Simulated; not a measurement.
**How far PBE and PBEsol part for MgS, biaxial strain +2.37 %, plane normal [110], relaxed out of plane**

Take MgS in the rock salt structure (space group Fm-3m, No. 225; a = 5.230 Å) as the base. Axes: x, y, z lie along the cube axes.

(Cell as relaxed with PBE.)

Levels (PAW): PBE (420 eV, spin-orbit coupling left out); PBEsol (420 eV, without spin-orbit coupling).

Each level relaxes its own structure.

```csv
base,PBE,PBEsol
volume per atom,17.88 Å³,17.40 Å³
lattice parameter a,5.230 Å,5.182 Å
band gap,2.76 eV,2.73 eV
```

It is then changed as follows: biaxial strain +2.37 %, plane normal [110], relaxed out of plane (Cartesian); in-plane vectors clamped, the third vector and the atoms free.

| quantity | PBE | PBEsol |
|---|---|---|
| shift of the gap caused by the change | -0.24 eV | ? |
| out-of-plane strain | -1.17 % | ? |
| electron mass | 0.51 mₑ along k, 0.30 mₑ across (at T) | ? |
| pressure (mean of the normal stresses, compression positive) | -2.37 GPa | ? |

Q: Predict the PBEsol column.

A: 
- shift of the gap caused by the change, PBEsol: -0.24 eV
- out-of-plane strain, PBEsol: -1.21 %
- electron mass, PBEsol: 0.51 mₑ along k, 0.29 mₑ across (at T)
- pressure (mean of the normal stresses, compression positive), PBEsol: -2.48 GPa

PBE's out-of-plane strain lies 0.04 % above PBEsol's; PBE's pressure lies 0.11 GPa above PBEsol's; the two agree on the shift of the gap caused by the change. Neither level is exact; PBEsol is the comparison here, not a measurement.

A biaxial case was relaxed in a doubled cell and then solved in the primitive one. Masses are band curvatures over ±0.01 Å⁻¹ around the edge. Along k means along the line from Γ to the band edge. No phonon test of stability was made. The base started in P3_121 and relaxed to Fm-3m at this level.
